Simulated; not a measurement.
MgCdS2 (model structure, started from the ScAlN2 type, P3m1, No. 156, 4 atoms in the cell), treated with dielectric-dependent PBEsol hybrid (plane waves, PAW).

Run with plane-wave cutoff 460 eV, 9×9×4 k mesh (along the axes of the cell as run), Fermi–Dirac smearing 0.01 eV, exact-exchange fraction 0.198 as found, scalar-relativistic PAW data made under PBE.

Cell (relaxed with PBEsol):

CdMgS2 has the trigonal space group P3m1 (No. 156), Pearson symbol hP4. Cell: a = b = 4.0745 Å, c = 6.5732 Å, α = β = 90.00°, γ = 120.00°. Cd on 1b has 4 S at 2.510–2.523 Å (tetrahedral). S1 on 1b has 3 Mg at 2.461 Å and 1 Cd at 2.523 Å (tetrahedral). Mg on 1c sees 4 S at 2.453–2.461 Å (tetrahedral). S2 on 1c sees 1 Mg at 2.453 Å and 3 Cd at 2.510 Å (tetrahedral). (Neighbours: up to the widest gap in distance over summed covalent radii, below 1.35, at either atom; cation-cation and far metal-metal contacts left out.)

**Question.** Give the computed band gap.

**Answer.** 
band gap: 3.24 eV (on the SCF k mesh)

Note: the relaxation could raise the start's symmetry but not lower it, so the cell can be a saddle point; cell and atoms aren't relaxed at this level (largest force component 0.02 eV/Å, pressure -0.4 GPa).

Spin–orbit coupling is not included.

It cost around 5 core-minutes (rough) of CPU time.

A model structure was made by putting elements into a prototype or built by hand; it is no filed structure, need not be a known phase, and can be a saddle point held by its symmetry.
